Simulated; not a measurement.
Cell and atoms of amorphous Al44O72H4 on silicon (001): The first 64 atoms are the crystal; the cell repeats, so the film has two interfaces. The lateral cell is the crystal's; the film's thickness and make-up were set by hand, and it can trade atoms with the crystal's faces.

The film was packed at random, melted and quenched by ab initio MD while the crystal's atoms were held, annealed with the faces free, and all was then relaxed with DFT. The hot cell started wider than the set density and was brought back towards it in steps. It is a model cell: composition and starting density were chosen by hand. No dispersion term was used.

```
CELL_PARAMETERS angstrom
     10.94000     0.00000     0.00000
      0.00000    10.94000     0.00000
      0.00000     0.00000    22.99464
ATOMIC_POSITIONS crystal
  Si 0.98549 0.23245 0.00879
  Si 0.26133 0.97629 0.00613
  Si 0.94928 0.78888 0.03244
  Si 0.22990 0.50950 0.01243
  Si 0.51787 0.22315 0.01582
  Si 0.80228 0.94497 0.02065
  Si 0.46572 0.74406 0.01160
  Si 0.72455 0.53434 0.02314
  Si 0.10047 0.37861 0.06633
  Si 0.36821 0.11618 0.06972
  Si 0.12060 0.88393 0.07425
  Si 0.35931 0.61906 0.07642
  Si 0.62111 0.37465 0.07159
  Si 0.87282 0.11269 0.07485
  Si 0.61728 0.87193 0.06397
  Si 0.85843 0.63555 0.08577
  Si 0.00050 0.00316 0.13663
  Si 0.23878 0.25339 0.12536
  Si 0.99114 0.50197 0.13407
  Si 0.24064 0.75333 0.13286
  Si 0.50017 0.99907 0.12963
  Si 0.74897 0.24826 0.12972
  Si 0.49354 0.49857 0.13195
  Si 0.72967 0.76122 0.13805
  Si 0.12088 0.13200 0.19138
  Si 0.36490 0.37480 0.18830
  Si 0.11555 0.63129 0.19329
  Si 0.37260 0.87450 0.18985
  Si 0.62491 0.12812 0.19039
  Si 0.86923 0.37454 0.19144
  Si 0.61103 0.62825 0.19308
  Si 0.87035 0.88032 0.19534
  Si 0.99810 0.25606 0.25166
  Si 0.24524 0.00109 0.24682
  Si 0.99303 0.75321 0.25714
  Si 0.24454 0.50556 0.24900
  Si 0.49584 0.25468 0.24749
  Si 0.75331 0.01187 0.25351
  Si 0.49398 0.75397 0.25349
  Si 0.74515 0.50642 0.24761
  Si 0.12243 0.38130 0.30938
  Si 0.37160 0.12354 0.30234
  Si 0.12658 0.88279 0.31455
  Si 0.36811 0.62621 0.31121
  Si 0.61955 0.38845 0.30679
  Si 0.87976 0.13598 0.31569
  Si 0.62489 0.88481 0.30842
  Si 0.86357 0.62225 0.31338
  Si 0.01986 0.02200 0.37719
  Si 0.25884 0.25572 0.36162
  Si 0.98386 0.48557 0.37067
  Si 0.24576 0.74612 0.37363
  Si 0.47652 0.98941 0.36303
  Si 0.73658 0.26043 0.36782
  Si 0.49960 0.50940 0.37119
  Si 0.74606 0.76058 0.37033
  Si 0.16833 0.14542 0.43647
  Si 0.41788 0.33369 0.41968
  Si 0.12652 0.59888 0.42298
  Si 0.40028 0.81532 0.44006
  Si 0.56304 0.16898 0.40674
  Si 0.84861 0.37172 0.43878
  Si 0.57721 0.68087 0.42434
  Si 0.86295 0.90919 0.42424
  Al 0.45698 0.88963 0.78139
  Al 0.39413 0.32840 0.53019
  Al 0.21989 0.47123 0.69719
  Al 0.82759 0.55468 0.89068
  Al 0.16400 0.86031 0.83730
  Al 0.15833 0.49574 0.57622
  Al 0.28689 0.75939 0.72666
  Al 0.93478 0.72705 0.83049
  Al 0.68471 0.02938 0.50157
  Al 0.78588 0.96123 0.88073
  Al 0.99756 0.10972 0.81473
  Al 0.66215 0.73835 0.82162
  Al 0.67774 0.11380 0.80673
  Al 0.48191 0.84469 0.55016
  Al 0.92491 0.44263 0.65700
  Al 0.54930 0.57793 0.92100
  Al 0.98364 0.42263 0.80440
  Al 0.19510 0.55493 0.81787
  Al 0.43123 0.56104 0.60948
  Al 0.87218 0.72953 0.64056
  Al 0.13733 0.35293 0.48454
  Al 0.27291 0.77689 0.58230
  Al 0.83047 0.23000 0.56283
  Al 0.09951 0.91197 0.63619
  Al 0.35790 0.35055 0.90648
  Al 0.73250 0.93849 0.60688
  Al 0.56968 0.37687 0.82060
  Al 0.89050 0.53130 0.53444
  Al 0.52540 0.41904 0.70521
  Al 0.20900 0.27678 0.81518
  Al 0.60425 0.16131 0.91712
  Al 0.64824 0.41615 0.60033
  Al 0.27643 0.72727 0.92882
  Al 0.18410 0.09446 0.92000
  Al 0.40857 0.15891 0.75151
  Al 0.15060 0.16750 0.70945
  Al 0.60189 0.15476 0.67852
  Al 0.34196 0.07296 0.61654
  Al 0.39134 0.09632 0.48048
  Al 0.00924 0.78007 0.52374
  Al 0.76421 0.56350 0.74356
  Al 0.58513 0.72099 0.67476
  Al 0.87063 0.22252 0.71032
  Al 0.03209 0.71442 0.94351
  O  0.80218 0.49716 0.47364
  O  0.63364 0.13700 0.99131
  O  0.25532 0.14015 0.76954
  O  0.04720 0.80235 0.79373
  O  0.07165 0.66963 0.48042
  O  0.34441 0.84518 0.98761
  O  0.43468 0.94018 0.48429
  O  0.16923 0.62237 0.96842
  O  0.87288 0.40561 0.86396
  O  0.80438 0.50563 0.96321
  O  0.49761 0.44679 0.88140
  O  0.89592 0.26342 0.63557
  O  0.67271 0.69880 0.74587
  O  0.94229 0.87787 0.64414
  O  0.88243 0.27354 0.49325
  O  0.18142 0.06648 0.64842
  O  0.59182 0.54428 0.65699
  O  0.47040 0.30823 0.76449
  O  0.27011 0.60792 0.59315
  O  0.42942 0.13965 0.67544
  O  0.24255 0.36828 0.55081
  O  0.90269 0.87042 0.49079
  O  0.25462 0.68235 0.85443
  O  0.89928 0.38081 0.73329
  O  0.51859 0.04920 0.77558
  O  0.80907 0.46288 0.59576
  O  0.63973 0.02991 0.87492
  O  0.60355 0.60719 0.99385
  O  0.48681 0.71759 0.60722
  O  0.75115 0.00729 0.43484
  O  0.99794 0.12720 0.73372
  O  0.87078 0.59427 0.68522
  O  0.67444 0.61532 0.87430
  O  0.56966 0.13808 0.48222
  O  0.18106 0.32573 0.72534
  O  0.27226 0.21237 0.88263
  O  0.78910 0.07156 0.56106
  O  0.64459 0.01689 0.65475
  O  0.43445 0.68315 0.94063
  O  0.10987 0.02370 0.85344
  O  0.03190 0.44946 0.53333
  O  0.36343 0.74946 0.51265
  O  0.29106 0.87645 0.78461
  O  0.45283 0.78679 0.71772
  O  0.38111 0.16577 0.55497
  O  0.36749 0.92161 0.59538
  O  0.07867 0.16407 0.96505
  O  0.82836 0.96971 0.95083
  O  0.20781 0.80477 0.66383
  O  0.84316 0.07188 0.82838
  O  0.47251 0.24766 0.94361
  O  0.88074 0.28756 0.96226
  O  0.27773 0.41726 0.83805
  O  0.63383 0.90314 0.54506
  O  0.64123 0.24808 0.85075
  O  0.31001 0.42781 0.96756
  O  0.49794 0.43907 0.56451
  O  0.23827 0.60373 0.74286
  O  0.08890 0.47804 0.64695
  O  0.37771 0.46524 0.67277
  O  0.60689 0.31218 0.65855
  O  0.53192 0.81628 0.83583
  O  0.04613 0.26547 0.82400
  O  0.12855 0.85237 0.56372
  O  0.72094 0.78531 0.63888
  O  0.86210 0.58928 0.80494
  O  0.72353 0.17280 0.73593
  O  0.92355 0.67501 0.57069
  O  0.79888 0.82204 0.84091
  O  0.63999 0.45967 0.76320
  O  0.14337 0.82769 0.91506
  O  0.20458 0.48118 0.44871
  H  0.84761 0.37066 0.97122
  H  0.68675 0.28835 0.55934
  H  0.88776 0.34271 0.89505
  H  0.61168 0.64504 0.48553
```

These are PBE, scalar-relativistic without spin-orbit coupling (plane waves to 420 eV, PAW) values and carry that method's errors. Sampling: a 2×2×1 Γ-centred mesh; Fermi-Dirac width 0.05 eV; no spin polarisation. On the 2D mesh stress components reach 1.4 GPa and force components 0.14 eV/Å. The crystal spans z = 0.1 to 10.1 Å (c = 23.0 Å).

The simulated quench (nominally 520 K/ps over its main leg) is rapid and tends to freeze in more defects than a deposited or slowly cooled glass has. One small periodic cell is one sample of the glass; other quenches scatter about these values.

log10 of the states by slice (weights in the atoms' Voronoi cells, binned by the atoms' height, so slices without atoms are blank; states per eV and 1 Å slice, plus 0.01; Gaussian width 0.15 eV), x = z in Å, y = E - EF in eV:

```
|89789969987777777777677|
|89789958987777777777677|
|89789958987777777777677|
|89789958877776666676677|
|88789958877766656666677|
|88788858877765656677677|
|88778848877665656566677|
|78678747766655656566566|
|66567736766654556555455|
|55456525655543545444333|
|34234413433322323222111|
|01001101211100000000000|
|33233424544300000000001|
|45345635755421000001022|
|67467756766531000023244|
|78578757876641101144355|
|78678867877652111144465|
|88788868877752112254466|
|89788868977752224476466|
|89788859977752224475466|
|89788969977753112255467|
|79789958877753111144467|
|79789958877854221145467|
|78789958877965232257577|
|78789858878865364468578|
|78789958878887586569678|
|78788858879988797788789|
|78778858879998888889889|
|78678858878998898899889|
|88677747778999998889889|
|88667747778999998889989|
|77567747778999998989989|
|77567747778999999999989|
|87567747778999999999989|
|77567747778999999999989|
|77667747767999999999889|
```
Scale: ten equal steps from -1.999 (start of '0') to 1.007 (end of '9'), in the order '0123456789'; x runs from 0.500 to 22.5, y from -6.00 (bottom) to 2.75 (top).

The film has filled gap states; no band offsets are read from this model.
